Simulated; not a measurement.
Starting structure for H2 on the (0001) surface of alpha quartz (every outer O closed by H; a constructed slab, bottom: O), one in a cell of 22 Å², started at the site 'top H #2'.

Host crystal: alpha quartz, with a band gap (PBE, scalar-relativistic without spin-orbit coupling).

```yaml
crystal:
  lattice:
    - [5.02113, 0.00000, 0.00000]
    - [-2.51056, 4.34842, 0.00000]
    - [0.00000, 0.00000, 30.50000]
  atoms:
    - { symbol: O, position: [0.61978, 0.80781, 0.34787] }
    - { symbol: O, position: [0.35598, 0.17901, 0.35243] }
    - { symbol: Si, position: [0.46640, 0.49762, 0.37938] }
    - { symbol: O, position: [0.14321, 0.45364, 0.39834] }
    - { symbol: O, position: [0.70545, 0.56648, 0.41985] }
    - { symbol: Si, position: [0.98202, 0.52325, 0.43960] }
    - { symbol: O, position: [0.23799, 0.83134, 0.46449] }
    - { symbol: O, position: [0.83354, 0.24073, 0.47464] }
    - { symbol: Si, position: [0.51690, 0.00038, 0.49976] }
    - { symbol: O, position: [0.59326, 0.76001, 0.52486] }
    - { symbol: O, position: [0.40720, 0.16944, 0.53505] }
    - { symbol: Si, position: [0.45932, 0.47761, 0.55991] }
    - { symbol: O, position: [0.13951, 0.43438, 0.57966] }
    - { symbol: O, position: [0.69018, 0.54735, 0.60117] }
    - { symbol: Si, position: [0.96937, 0.50332, 0.62013] }
    - { symbol: O, position: [0.17759, 0.82191, 0.64708] }
    - { symbol: O, position: [0.81252, 0.19309, 0.65164] }
    - { symbol: H, position: [0.84452, 0.91680, 0.34590] }
    - { symbol: H, position: [0.47675, 0.07390, 0.34935] }
    - { symbol: H, position: [0.40347, 0.92702, 0.65016] }
    - { symbol: H, position: [0.92832, 0.08415, 0.65360] }
    - { symbol: H, position: [0.32779, 0.92702, 0.71065] }
    - { symbol: H, position: [0.47915, 0.92702, 0.71065] }
```

These are PBE with D3(BJ) dispersion (plane waves to 420 eV, PAW) values and carry that method's errors.

Slab: 23 atoms, 9.4 Å thick at the start with caps and adatoms under the adsorbate (thin: gaps and levels are the slab's own); k 5x5x1, smearing 0.01 eV, dipole-corrected; 10 atoms held, the rest relaxed; no symmetry held; no spin, no spin-orbit, no U. Held atoms (counted from 1): 1, 2, 3, 4, 5, 6, 7, 8, 18, 19.

Task: Which atoms move most when this structure relaxes, how far, and what energy is gained?

Result: the energy falls by 0.38 eV. At the end no host atom lies within bonding distance. In D3-corrected PBE it is, or lies within 0.03 eV of, the lowest of the starts that converged. Moves over a fifth of the largest (Å, atoms counted from 1):

| atom | Δx | Δy | Δz |
|---|---|---|---|
| H23 | 1.47 | -1.95 | -0.15 |
| H22 | 1.53 | -1.69 | -0.08 |

Path of the relaxation:

```
step  E − E_final (eV)  largest force component (eV/Å)
----  ----------------  ------------------------------
1                0.383                           0.783
6                0.046                           0.100
11               0.042                           0.009
17               0.041                           0.108
22               0.032                           0.050
27               0.015                           0.041
32               0.007                           0.173
38               0.000                           0.022
```
